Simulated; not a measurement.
## SnO: response to strain

Start from SnO in the litharge type structure (space group P4/nmm, No. 129; layered, stacked along the Cartesian z axis).

```yaml
crystal:
  lattice:
    - [3.83710, 0.00000, 0.00000]
    - [0.00000, 3.83710, 0.00000]
    - [0.00000, 0.00000, 4.75861]
  atoms:
    - { symbol: Sn, position: [0.50000, 0.00000, 0.24344] }
    - { symbol: Sn, position: [0.00000, 0.50000, 0.75656] }
    - { symbol: O, position: [0.00000, 0.00000, 0.00000] }
    - { symbol: O, position: [0.50000, 0.50000, 0.00000] }
```

Cartesian axes are those of the cell as printed.

Strains are applied to the cell and any free atomic positions relax; under biaxial strain the out-of-plane vector relaxes too.

Calculations: PBE-D3(BJ), no SOC.

Notes on the quantities. pressure: mean of the normal stresses, compression positive.

```json
[
 {"variant": "base", "shortest interatomic distance": "2.241 Å", "pressure": "0.0 GPa"},
 {"variant": "biaxial strain +0.28 %, plane normal [001], relaxed out of plane", "shortest interatomic distance": "2.244 Å", "pressure": "-0.3 GPa"},
 {"variant": "biaxial strain +2.70 %, plane normal [001], relaxed out of plane", "shortest interatomic distance": "2.267 Å", "pressure": "-2.7 GPa"},
 {"variant": "isotropic strain +3.43 %", "shortest interatomic distance": "2.280 Å", "pressure": "-4.0 GPa"},
 {"variant": "uniaxial strain ε_yy = +1.24 %", "shortest interatomic distance": "2.243 Å", "pressure": "-0.8 GPa"},
 {"variant": "uniaxial strain ε_zz = −5.98 %", "shortest interatomic distance": "2.233 Å", "pressure": "1.9 GPa"}
]
```

Stability against distortions was not tested. The final runs are not spin-polarised.
